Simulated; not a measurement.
A computed series for Ag: point defects

Consider a 12-atom supercell of Ag in the fcc (Cu type) structure (space group Fm-3m, No. 225) at its relaxed geometry.

```yaml
crystal:
  lattice:
    - [0.00000, 4.10519, 4.10519]
    - [4.10519, -4.10519, 4.10519]
    - [4.10519, 4.10519, 0.00000]
  atoms:
    - { symbol: Ag, position: [0.00000, 0.00000, 0.00000] }
    - { symbol: Ag, position: [0.00000, 0.00000, 0.50000] }
    - { symbol: Ag, position: [0.16667, 0.33333, 0.16667] }
    - { symbol: Ag, position: [0.16667, 0.33333, 0.66667] }
    - { symbol: Ag, position: [0.33333, 0.66667, 0.33333] }
    - { symbol: Ag, position: [0.33333, 0.66667, 0.83333] }
    - { symbol: Ag, position: [0.50000, 0.00000, 0.00000] }
    - { symbol: Ag, position: [0.50000, 0.00000, 0.50000] }
    - { symbol: Ag, position: [0.66667, 0.33333, 0.16667] }
    - { symbol: Ag, position: [0.66667, 0.33333, 0.66667] }
    - { symbol: Ag, position: [0.83333, 0.66667, 0.33333] }
    - { symbol: Ag, position: [0.83333, 0.66667, 0.83333] }
```

One neutral defect a cell, atoms relaxed at fixed cell.

The values are results of r2SCAN/PAW, no spin-orbit coupling, not measurements.

Candidates:
(a) Ag vacancy
(b) H interstitial (started 2.05 Å from the nearest host atom)
(c) Au on a Ag site

Base values:

| Item | Value |
|---|---|
| Pressure | 0.0 GPa |

Task: Order them by pressure, lowest first.

Result: (a) Ag vacancy (-2.4 GPa), (c) Au on a Ag site (0.1 GPa), (b) H interstitial (started 2.05 Å from the nearest host atom) (1.5 GPa)

In so small a cell the defect repeats every few ångströms: this is an ordered compound, not a dilute defect. All final runs are without spin polarisation.
